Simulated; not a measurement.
**Worked sum: energy of one form of Be over another**

This concerns the energy of one form of Be over another. The value is E(A) − E(B), in meV per atom.

A: Be (fcc, Fm-3m), 1 atom in the cell; this is a structure built by hand that this text hasn't matched to a measured one.
```xyz
1
Lattice="0.0000 1.5795 1.5795 1.5795 0.0000 1.5795 1.5795 1.5795 0.0000" Properties=species:S:1:pos:R:3 pbc="T T T"
Be     0.0000     0.0000     0.0000
```

B: Be (hcp, P6₃/mmc), 2 atoms in the cell. Conventional cell: a = 2.2644 Å, b = 2.2644 Å, c = 3.5629 Å, α = 90.00°, β = 90.00°, γ = 120.00°.

Setting: static, neutral cells (PAW) whose structures rest at the PBE level. The program runs with its default PAW set. Other levels take these structures. The lattices are those relaxed with PBE, so at other levels the solids can be strained, which adds to the spread. A dispersion term (D3(BJ), or D4 for r2SCAN) was computed beside these levels and is taken off wherever the name lacks it. No phonons were computed, so the higher form may be unstable once its symmetry is let go.

Total energies of the cells in eV, at zero smearing width. They compare only within one column; the weights balance every element.

```tsv
cell	atoms	weight	PBE	RPBE
A: Be (fcc)	1	+2	-92.68299	-93.59646
B: Be (hcp)	2	−1	-185.52910	-187.35906
```

PBE: 2 × (-92.68299) − (-185.52910) = 0.163 eV; dividing by 2 atoms gives 82 meV/atom.

RPBE: 2 × (-93.59646) − (-187.35906) = 0.166 eV; dividing by 2 atoms gives 83 meV/atom.

What follows from the PBE value: Against the thermal energy at 300 K, k_BT = 25.9 meV, the difference of 81.6 meV per atom is 3.2 k_BT. To turn the order at 1000 K, where k_BT = 86.2 meV, the higher one would need 0.95 k_B per atom more entropy.
